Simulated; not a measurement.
The parent structure is RhN in the NiAs type structure (space group P6_3/mmc, No. 194; a = 3.020 Å, c = 5.086 Å).

The values are results of r2SCAN (PAW, no spin-orbit coupling), not measurements.

For the base:

The volume per atom comes out as 10.04 Å³ and the space group is P6_3/mmc (No. 194).

Now apply this change: full substitution N → B, then cell and atoms are relaxed.

**Question.** Estimate the effect on the volume per atom.

**Answer.** The volume per atom goes up by 0.42 Å³, from 10.04 Å³ to 10.46 Å³.

A substituted structure can be a hypothetical phase: it was relaxed in the symmetry of its start and not tested for stability. Both RhN and RhB were run without spin polarisation. RhN in this structure type is a model phase that may not exist.
